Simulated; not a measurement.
**Ge under a change: biaxial strain +0.42 %, plane normal [111], relaxed out of plane**

Take Ge in the diamond structure (space group Fd-3m, No. 227; a = 5.622 Å) as the base. Axes: x, y, z lie along the cube axes.

Perturbation: biaxial strain +0.42 %, plane normal [111], relaxed out of plane (Cartesian); in-plane vectors clamped, the third vector and the atoms free.

Method: LDA, spin-orbit coupling left out. Γ-centred 14×14×14 mesh, Fermi–Dirac width 0.05 eV.

The space group changes from Fd-3m (No. 227) to R-3m (No. 166) and the shortest interatomic distance stays essentially unchanged (2.434 Å against 2.436 Å). The energy rises by 0.4 meV/atom and the pressure (mean of the normal stresses, compression positive) goes from zero to -0.5 GPa. The band gap remains zero and the valley order (the lowest conduction-band minima on the path, energy above the VBM, named in the base's zone) amounts to L along [111] 0.01 eV; Γ 0.03 eV (no true conduction valley: a p-like level that the strain splits from the valence-band top, as LDA puts the s-like conduction level below the p-like ones here); L along [1-11] 0.10 eV; a point along [001], about 0.9 Å⁻¹ from Γ 0.45 eV. The out-of-plane strain amounts to -0.17 % (rough) and the mean in-plane stress (compression positive) comes out as -0.7 GPa (rough).

Cost of the whole job for the changed cell (relaxation, final SCF and bands): very roughly 50 core-seconds.

Without a gap, meshes like the base's 14×14×14 leave anisotropic stresses uncertain by several tenths of a GPa, and small strain energies with them. Stability against distortions was not tested. Gaps under 0.05 eV, about the width of the smearing, are given as zero. The zero gap is a failure of LDA: real Ge is a semiconductor with an indirect gap.
